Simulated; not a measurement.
Levels about the gap of amorphous Al$_{28}$O$_{47}$Ta$_{2}$ (77 atoms in a cell of 857 Å³, 3.62 g/cm³; zone centre alone, so wide bands show as single levels with stretches between that a denser mesh fills), at the geometry that PBE relaxed, where it gives 1.3 GPa on a denser mesh. The participation number counts the atoms over which a state spreads; weights are charges in smoothed Voronoi cells. The levels come from a single point, so bond lengths are those of that geometry. Method of the levels: PBE, scalar-relativistic without spin-orbit coupling. Sampling: the zone centre alone; Fermi-Dirac width 0.02 eV; no spin polarisation. At PBE the levels at the filled edge of the gap are localised (band-tail or defect states), and the nearest spread-out levels lie 3.6 eV apart at the zone centre.

The cell was made by melting and quenching with the CHGNet potential and then relaxed with DFT. O atoms were pushed apart under 1.9 Å during the dynamics, to hinder bonds among them. The hot cell started wider than the set density and was brought back towards it in steps. It is the lowest in DFT energy of 2 quenches. It is a model cell: composition and starting density were chosen by hand, and all elements were melted together. No dispersion term was used. Its density started from a set value of 3.62 and ended at 3.62 g/cm³. The simulated quench (nominally 340 K/ps over its main leg) is rapid and tends to freeze in more defects than a deposited or slowly cooled glass has. One small periodic cell is one sample of the glass; other quenches scatter about these values. The volume was held where the preparation left it and the shape relaxed, at a PBE pressure of 1.3 GPa. Stress components on the final sampling reach 1.4 GPa.

```tsv
E - E(highest filled), eV	filling	participation number	largest on	weight O	weight Ta	weight Al
-0.60	filled	13.8	O, 3 neighbours	0.94	0.01	0.05
-0.51	filled	13.3	O, 3 neighbours	0.95	0.01	0.05
-0.48	filled	15.6	O, 3 neighbours	0.95	0.00	0.05
-0.43	filled	13.4	O, 3 neighbours	0.95	0.00	0.04
-0.30	filled	4.5	O, 2 neighbours	0.95	0.01	0.04
-0.16	filled	8.1	O, 2 neighbours	0.96	0.01	0.03
0.00	filled	3.0	O, 3 neighbours	0.95	0.01	0.04
3.13	empty	9.2	Ta, 6 neighbours	0.48	0.32	0.21
3.46	empty	5.4	Ta, 6 neighbours	0.43	0.43	0.14
3.72	empty	5.2	Ta, 6 neighbours	0.43	0.43	0.14
3.99	empty	3.1	Ta, 6 neighbours	0.40	0.54	0.06
4.41	empty	2.9	Ta, 6 neighbours	0.36	0.59	0.05
4.91	empty	3.3	Ta, 6 neighbours	0.40	0.54	0.06
5.26	empty	14.0	Ta, 6 neighbours	0.52	0.24	0.24
```

Most localised among these is the empty level at +4.41 eV, on a Ta atom, which has 6 neighbours (O 1.83 Å, O 1.84 Å, O 1.93 Å, O 2.04 Å, O 2.33 Å, O 2.41 Å).
